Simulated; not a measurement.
The parent structure is HfO$_{2}$ in the fluorite structure (space group Fm-3m, No. 225; a = 5.0438 Å). Axes: x, y, z lie along the cube axes.

Computed with DFT with PBEsol, PAW potentials and a 420 eV plane-wave cutoff, no SOC.

Before the change:

| Property | Value |
|---|---|
| Smallest direct gap | 3.69 eV |
| Pressure | 0.00 GPa |
| Electron mass | 1.1 mₑ along k, 0.70 mₑ across (at X) |

Modification: biaxial strain −1.50 %, plane normal [001], relaxed out of plane (Cartesian); in-plane vectors clamped, the third vector and the atoms free.

Estimate the effect on the ratio −ε⊥/ε∥, smallest direct gap, pressure and electron mass.

The ratio −ε⊥/ε∥ amounts to 0.40; the smallest direct gap decreases by 0.05 eV, from 3.69 eV to 3.64 eV; the pressure (mean of the normal stresses, compression positive) goes from zero to 6.78 GPa; the electron mass changes from 1.1 mₑ along k, 0.70 mₑ across (at X) to 0.40 mₑ out of plane, 1.1 mₑ in plane (at Γ).

With Hf present, leaving out spin-orbit coupling can change the band edges. Effective masses come from finite differences of ±0.01 Å⁻¹. Along k means along the line from Γ to the band edge. No phonon test of stability was made. This is not the structure that HfO2 has at room temperature and ambient pressure.
